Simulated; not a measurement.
Data:

A slab with vacuum along the third vector:

```
CELL_PARAMETERS angstrom
      5.24177     0.00000     0.00000
      0.00000     6.81788     0.00000
      0.00000     0.00000    27.00000
ATOMIC_POSITIONS crystal
  Zr 0.51518 0.46990 0.31371
  O  0.73434 0.20214 0.30887
  O  0.24513 0.24581 0.31519
  Zr 0.46676 0.99998 0.32812
  O  0.31634 0.70610 0.33906
  O  0.82324 0.53298 0.35490
  Zr 0.95598 0.23874 0.37428
  O  0.75034 0.94177 0.38210
  O  0.23663 0.01123 0.39431
  Zr 0.04950 0.72016 0.39779
  O  0.19193 0.43522 0.41559
  O  0.68815 0.26274 0.43212
  Zr 0.54785 0.97782 0.45345
  O  0.75264 0.68353 0.45809
  O  0.26376 0.75017 0.46652
  Zr 0.46340 0.45815 0.47177
  O  0.32509 0.17320 0.49323
  O  0.82509 0.00141 0.50677
  Zr 0.96340 0.71645 0.52823
  O  0.76376 0.42443 0.53348
  O  0.25264 0.49108 0.54191
  Zr 0.04785 0.19679 0.54655
  O  0.18815 0.91187 0.56788
  O  0.69193 0.73939 0.58441
  Zr 0.54950 0.45445 0.60221
  O  0.73663 0.16338 0.60569
  O  0.25034 0.23284 0.61790
  Zr 0.45598 0.93586 0.62572
  O  0.32324 0.64163 0.64510
  O  0.81634 0.46850 0.66094
  Zr 0.96676 0.17462 0.67188
  O  0.74513 0.92879 0.68481
  O  0.23434 0.97247 0.69113
  Zr 0.01518 0.70471 0.68629
```

Set-up: 34 atoms, O22Zr12, 10.6 Å thick at the start; mesh 5x4x1; 0.025 eV smearing; dipole correction on; single point; on the structure that PBE left under its start's symmetry; no spin, no spin-orbit, no U.

**Question.** Predict the electron affinity (the ionisation potential less the bulk band gap) from the program with r2SCAN, at the PBE geometry.

**Answer.** 3.61 eV

**Question.** Estimate the ionisation potential (bulk valence edge below the top vacuum level) that r2SCAN, at the PBE geometry returns for this input.

**Answer.** 7.74 eV
